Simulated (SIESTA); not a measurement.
SIESTA run on a sheet of Te2Pt (3 atoms in the cell): self-consistent single point

Method of the run: SIESTA with GGA PBE, numerical atomic orbitals DZP, PseudoDojo PBE standard norm-conserving potentials (rewritten from UPF to PSML).

Input as run:

```
# files in the folder: Pt.psml Te.psml (PseudoDojo PBE standard)
SystemName  Te2Pt
SystemLabel te2pt

NumberOfAtoms                3
NumberOfSpecies              2
%block ChemicalSpeciesLabel
  1 78 Pt
  2 52 Te
%endblock ChemicalSpeciesLabel
LatticeConstant              1.0 Ang
%block LatticeVectors
     4.013565000    0.000000000    0.000000000
    -2.006783000    3.475850000    0.000000000
     0.000000000    0.000000000   17.263273000
%endblock LatticeVectors
AtomicCoordinatesFormat      ScaledCartesian
%block AtomicCoordinatesAndAtomicSpecies
     0.000000000    0.000000000    8.631636500  1
    -0.000002340    2.317234492   10.263274748  2
     2.006784340    1.158615508    6.999998252  2
%endblock AtomicCoordinatesAndAtomicSpecies

XC.functional                GGA
XC.authors                   PBE
PAO.BasisSize                DZP
PAO.EnergyShift              0.01 Ry
MeshCutoff                   300 Ry
%block kgrid.MonkhorstPack
    8   0   0  0.0
    0   8   0  0.0
    0   0   1  0.0
%endblock kgrid.MonkhorstPack
OccupationFunction           FD
ElectronicTemperature        1160.45 K

MaxSCFIterations             150
SCF.Mixer.Method             Pulay
SCF.Mixer.Weight             0.1
SCF.Mixer.History            8
SCF.DM.Tolerance             1.0E-04
Diag.ParallelOverK           true
WriteForces                  true
```

Output (repeated stretches shortened):

```
reinit: Reading from file input.fdf

reinit: System Name: Te2Pt
reinit: System Label: te2pt

coor:   Atomic-coordinates input format  =     Cartesian coordinates
coor:                                          (in units of alat)

siesta: Atomic coordinates (Bohr) and species
siesta:      0.00000   0.00000  16.31143  1        1
siesta:     -0.00000   4.37894  19.39478  2        2
siesta:      3.79227   2.18947  13.22808  2        3

siesta: System type = slab

initatomlists: Number of atoms, orbitals, and projectors:      3    55    98

siesta: ******************** Simulation parameters ****************************
redata: Spin configuration                          = none
redata: Time-Reversal Symmetry                      = T
redata: Number of Atomic Species                    =        2
redata: Mesh Cutoff                                 =   300.0000 Ry
redata: Net charge of the system                    =     0.0000 |e|
redata: Min. number of SCF Iter                     =        0
redata: Max. number of SCF Iter                     =      150
redata: SCF convergence failure will abort job
redata: SCF mix quantity                            = Hamiltonian
redata: Mix DM or H after convergence               =   F
redata: Recompute H after scf cycle                 =   F
redata: Mix DM in first SCF step                    =   T
redata: No kicks to SCF
redata: DM Mixing Weight for Kicks                  =     0.5000
redata: Require Harris convergence for SCF          =   F
redata: Harris energy tolerance for SCF             =     0.000100 eV
redata: Require DM convergence for SCF              =   T
redata: DM tolerance for SCF                        =     0.000100
redata: Require EDM convergence for SCF             =   F
redata: EDM tolerance for SCF                       =     0.001000 eV
redata: Require H convergence for SCF               =   T
redata: Hamiltonian tolerance for SCF               =     0.001000 eV
redata: Require (free) Energy convergence for SCF   =   F
redata: (free) Energy tolerance for SCF             =     0.000100 eV
redata: Using DFT-D3 dispersion                     =   F
redata: Using Saved Data (generic)                  =   F
redata: Method of Calculation                       = Diagonalization
redata: Electronic Temperature                      =  1160.4500 K
redata: Number of TDED substeps                     =        3
redata: Dynamics option                             = Single-point calculation
redata: Save all siesta data in one NC              =   F
redata: ***********************************************************************

%block SCF.Mixers
  Pulay
%endblock SCF.Mixers

%block SCF.Mixer.Pulay
  # Mixing method
  method pulay
  variant stable

  # Mixing options
  weight 0.1000
  weight.linear 0.1000
  history 8
%endblock SCF.Mixer.Pulay

DM_history_depth set to one: no extrapolation allowed by default for geometry relaxation
Size of DM history Fstack: 1
Total number of electrons:    50.000000
Total ionic charge:    50.000000

* ProcessorY, Blocksize:    1  56

* Orbital distribution balance (max,min):    55    55

k-point displ. along   1 input, could be:     0.00    0.50
k-point displ. along   2 input, could be:     0.00    0.50
 Kpoints in:           40 . Kpoints trimmed:           37

siesta: k-grid: Number of k-points = 37
siesta: k-points from Monkhorst-Pack grid
siesta: k-cutoff (effective) =     8.632 Ang
siesta: k-point supercell and displacements
siesta: k-grid:     8     0     0      0.000
siesta: k-grid:     0     8     0      0.000
siesta: k-grid:     0     0     1      0.000

diag: Algorithm                                     = D&C
diag: Parallel over k                               =   F
diag: Use parallel 2D distribution                  =   F
diag: Parallel block-size                           = 56
diag: Parallel distribution                         =     1 x     1
diag: Used triangular part                          = Lower
diag: Absolute tolerance                            =  0.100E-15
diag: Orthogonalization factor                      =  0.100E-05
diag: Memory factor                                 =  1.0000

superc: Internal auxiliary supercell:     5 x     5 x     1  =      25
superc: Number of atoms, orbitals, and projectors:     75   1375   2450

                        Single-point calculation

superc: Internal auxiliary supercell:     5 x     5 x     1  =      25
superc: Number of atoms, orbitals, and projectors:     75   1375   2450

outcell: Unit cell vectors (Ang):
        4.013565    0.000000    0.000000
       -2.006783    3.475850    0.000000
        0.000000    0.000000   17.263273

outcell: Cell vector modules (Ang)   :    4.013565    4.013566   17.263273
outcell: Cell angles (23,13,12) (deg):     90.0000     90.0000    120.0000
outcell: Cell volume (Ang**3)        :    240.8322
new_DM -- step:     1
Initializing Density Matrix...

Attempting to read DM from file... Failed...
DM filled with atomic data:

InitMesh: MESH = 40 x 40 x 180 = 288000
InitMesh: Mesh cutoff (required, used) =   300.000   300.470 Ry

stepf: Fermi-Dirac step function

        iscf     Eharris(eV)        E_KS(eV)     FreeEng(eV)     dDmax    Ef(eV) dHmax(eV)
   scf:    1    -9185.394551    -9229.795244    -9229.803905  0.720594 -1.643157 35.140709
   scf:    2    -9261.245494    -9249.418160    -9249.428082  0.272594 -3.040592 13.479919
   scf:    3    -9253.452228    -9252.567066    -9252.597611  0.162577 -3.471321  1.666253
   scf:    4    -9253.047065    -9252.847685    -9252.883854  0.101696 -3.471066  1.193500
   scf:    5    -9252.889993    -9252.892250    -9252.929321  0.087164 -3.495886  0.578085
   scf:    6    -9252.918625    -9252.911369    -9252.946756  0.020977 -3.636720  0.075755
   scf:    7    -9252.904933    -9252.909088    -9252.945354  0.006865 -3.622664  0.290649
   scf:    8    -9252.911407    -9252.911037    -9252.947008  0.005406 -3.594245  0.017588
   scf:    9    -9252.911075    -9252.911057    -9252.947002  0.000359 -3.593658  0.028010
   scf:   10    -9252.910975    -9252.911023    -9252.947019  0.000495 -3.595269  0.001580
   scf:   11    -9252.911019    -9252.911021    -9252.947019  0.000061 -3.594944  0.000196

SCF Convergence by DM+H criterion
max |DM_out - DM_in|         :     0.0000613162
max |H_out - H_in|      (eV) :     0.0001960576
SCF cycle converged after 11 iterations

Using DM_out to compute the final energy and forces

siesta: E_KS(eV) =            -9252.9110

siesta: E_KS - E_eggbox =     -9252.9110

siesta: Atomic forces (eV/Ang):
     1    0.000000   -0.000000   -0.000000
     2   -0.000081    0.000046   -1.659516
     3    0.000081   -0.000046    1.659516
   Tot   -0.000000   -0.000000    0.000000
   Max    1.659516
   Res    0.782303    sqrt( Sum f_i^2 / 3N )
   Max    1.659516    constrained

Stress tensor Voigt[x,y,z,yz,xz,xy] (kbar):       24.89       25.02       35.75       -0.00        0.00        0.11
(Free)E + p*V (eV/cell)    -9257.2388
Target enthalpy (eV/cell)    -9252.9470

siesta: Program's energy decomposition (eV):
siesta: Ebs     =     -1537.830081
siesta: Eions   =     11099.842731
siesta: Ena     =      1042.800504
siesta: Ekin    =      4104.646194
siesta: Enl     =     -1387.125390
siesta: Eso     =         0.000000
siesta: Edftu   =         0.000000
siesta: DEna    =        64.246065
siesta: DUscf   =         2.081367
siesta: DUext   =         0.000000
siesta: Ex      =     -1865.633694
siesta: Ec      =      -114.083337
siesta: Exc     =     -1979.717032
siesta: Eharris =     -9252.911019
siesta: Etot    =     -9252.911021
siesta: FreeEng =     -9252.947019

siesta: Atomic forces (eV/Ang):
siesta:      1    0.000000   -0.000000   -0.000000
siesta:      2   -0.000081    0.000046   -1.659516
siesta:      3    0.000081   -0.000046    1.659516
siesta: ----------------------------------------
siesta:    Tot   -0.000000   -0.000000    0.000000

siesta: Stress tensor (static) (eV/Ang**3):
siesta:     0.015534    0.000071    0.000001
siesta:     0.000071    0.015616   -0.000001
siesta:     0.000001   -0.000001    0.022311

siesta: Cell volume =        240.832152 Ang**3

siesta: Pressure (static):
siesta:                Solid            Molecule  Units
siesta:          -0.00019409         -0.00011246  Ry/Bohr**3
siesta:          -0.01782047         -0.01032529  eV/Ang**3
siesta:         -28.55154240        -16.54293211  kBar

siesta: Electric dipole (a.u.)  =   -0.000000   -0.000000   -0.000000
siesta: Electric dipole (Debye) =   -0.000000   -0.000000   -0.000000
```

The run converged in 11 iterations.

The starting cell was generated: these elements placed on a structure prototype, without a prior relaxation; it need not be a known phase or ordering of this composition. Spin polarisation is off. Values carry the incompleteness of an atom-centred basis. Forces in this geometry exceed 1 eV/Å.
